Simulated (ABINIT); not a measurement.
Worked example: self-consistent single point of Cs₂SnI₆ (Fm-3m, 9 atoms in the cell) in ABINIT.

Computed with PBE, norm-conserving pseudopotentials (PseudoDojo nc-sr-05 PBE standard) (plane waves; ABINIT 10.0.3).

```yaml
crystal:
  lattice:
    - [0.00000, 6.03110, 6.03110]
    - [6.03110, 0.00000, 6.03110]
    - [6.03110, 6.03110, 0.00000]
  atoms:
    - { symbol: Cs, position: [0.25000, 0.25000, 0.25000] }
    - { symbol: Cs, position: [0.75000, 0.75000, 0.75000] }
    - { symbol: Sn, position: [0.00000, 0.00000, 0.00000] }
    - { symbol: I, position: [0.24495, 0.75505, 0.75505] }
    - { symbol: I, position: [0.75505, 0.24495, 0.24495] }
    - { symbol: I, position: [0.75505, 0.24495, 0.75505] }
    - { symbol: I, position: [0.24495, 0.75505, 0.24495] }
    - { symbol: I, position: [0.75505, 0.75505, 0.24495] }
    - { symbol: I, position: [0.24495, 0.24495, 0.75505] }
```

Reference input (self-consistent single point, DFT, PBE, plane waves, norm-conserving pseudopotentials (PseudoDojo nc-sr-05 PBE standard)): pseudos = [Cs.upf, Sn.upf, I.upf]; ecut = 72 Ry; ixc = 11; occopt = 7; tsmear = 0.02 eV; ngkpt = 4 4 4; nshiftk = 1; shiftk = 0 0 0; potentials = PseudoDojo nc-sr-05 PBE standard; nband = 47; kptopt = 1; nstep = 100. This run's input differs from it in these lines:

```diff
@@ -26,3 +26,3 @@
 occopt 7
-tsmear 0.02 eV
+tsmear 0.05 eV
 nband 47
```

Output (repeated stretches shortened):

```
--- !BeginCycle
solver: {iscf: 7, nstep: 100, nline: 4, wfoptalg: 0, }
tolerances: {tolvrs: 1.00E-12, }
...

     iter   Etot(hartree)      deltaE(h)  residm     vres2
 ETOT  1  -200.72405977127    -2.007E+02 5.007E-01 1.447E+03
 ETOT  2  -203.44491020523    -2.721E+00 1.266E-02 6.759E+02
 ETOT  3  -203.51303593199    -6.813E-02 3.007E-03 1.449E+02
 ETOT  4  -203.52371907759    -1.068E-02 3.486E-03 1.220E+01
 ETOT  5  -203.52413386695    -4.148E-04 1.270E-03 1.224E+00
   [... 11 lines left out ...]
 ETOT 17  -203.52417827547     3.226E-11 9.035E-05 6.749E-11
 ETOT 18  -203.52417827546     8.185E-12 7.430E-05 1.643E-12
 ETOT 19  -203.52417827547    -4.974E-12 6.111E-05 2.877E-12
 ETOT 20  -203.52417827547    -3.126E-13 5.697E-05 5.349E-14
 At SCF step   20       vres2   =  5.35E-14 < tolvrs=  1.00E-12 =>converged.

 Cartesian components of stress tensor (hartree/bohr^3)
  sigma(1 1)=  1.70397303E-05  sigma(3 2)=  0.00000000E+00
  sigma(2 2)=  1.70397303E-05  sigma(3 1)=  0.00000000E+00
  sigma(3 3)=  1.70397303E-05  sigma(2 1)=  0.00000000E+00

 ----iterations are completed or convergence reached----

 reduced coordinates (array xred) for    9 atoms
       0.250000000000      0.250000000000      0.250000000000
       0.750000000000      0.750000000000      0.750000000000
       0.000000000000      0.000000000000      0.000000000000
       0.244949998884      0.755050001116      0.755050001116
       0.755050001116      0.244949998884      0.244949998884
       0.755050001116      0.244949998884      0.755050001116
   [... lines left out ...]
 Fermi (or HOMO) energy (hartree) =   0.01882   Average Vxc (hartree)=  -0.27688
   [... lines left out ...]
total_energy        : -2.03524178275469E+02
total_energy_eV     : -5.53817453984486E+03
band_energy         : -1.97670978933743E+01
...

-Cartesian components of stress tensor (GPa)         [Pressure= -5.0133E-01 GPa]
- sigma(1 1)=  5.01326089E-01  sigma(3 2)=  0.00000000E+00
- sigma(2 2)=  5.01326089E-01  sigma(3 1)=  0.00000000E+00
- sigma(3 3)=  5.01326089E-01  sigma(2 1)=  0.00000000E+00

 Calculation completed.
```

The run converged in 20 iterations. Against the reference run the free energy is nearly the same (within 1 meV/atom), the pressure moves little (-0.51 to -0.50 GPa) and the largest force goes from 0.248 to 0.238 eV/Å.

The starting cell comes from a database of computed structures (which also holds hypothetical and non-ambient phases and stackings), without a prior relaxation at this level. Its lattice was rescaled by a random factor within 2.5 % of one. The run gives no clean gap (levels at the Fermi energy touch, overlap or are partly filled at this smearing), which alone does not show that the compound is a metal.

Cost on one core of a shared machine: roughly 20 min.
